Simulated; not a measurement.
Adsorption energy and surface dipole of O2 on the 1x1 (10-10) surface of wurtzite GaN (cut with top plane Ga + N), one in a 2x1 cell, started at the site 'top Ga #2', worked from the runs' numbers; total energies count from the potentials' own zero.

Host crystal: wurtzite GaN, with a band gap (PBE, scalar-relativistic without spin-orbit coupling).

These are PBE with D3(BJ) dispersion (plane waves to 420 eV, PAW) values and carry that method's errors.

Model: 34-atom slab, 9.3 Å thick at the start under the adsorbate (thin: gaps and levels are the slab's own), 3x4x1 mesh, Fermi-Dirac 0.01 eV, dipole correction, 16 atoms held, the rest relaxed; no symmetry held; spin-polarised from one start with parallel moments (other orders not tried), ending with about 2.0 μB a cell; orders that need a larger cell were not tried, no spin-orbit, no U. At the end it is bonded to Ga. In D3-corrected PBE this state lies 0.05 eV over the lowest of the starts that converged ('top Ga').

```json
[
 {"quantity": "slab with the adsorbate", "value": "-67816.868 eV"},
 {"quantity": "clean slab, same cell and mesh", "value": "-66686.574 eV"},
 {"quantity": "reference, O2(g)", "value": "-1129.944 eV"},
 {"quantity": "area of the cell", "value": "33.75 Å²"},
 {"quantity": "change of the step from the bottom to the top vacuum level", "value": "0.451 eV"}
]
```

What is the adsorption energy against this reference?

E(slab + adsorbate) − E(slab) − E(reference) = -0.35 eV, so in this state the adsorbate is more stable than in the reference, at a coverage of 2.96 a nm².

What dipole does adsorption add to the slab along the outward normal (Helmholtz relation, ε₀ = 0.005526 e/(V·Å))?

p = −ε₀·A·ΔV = -0.084 e·Å = -0.40 D; its negative end points to the vacuum, which raises the vacuum level.
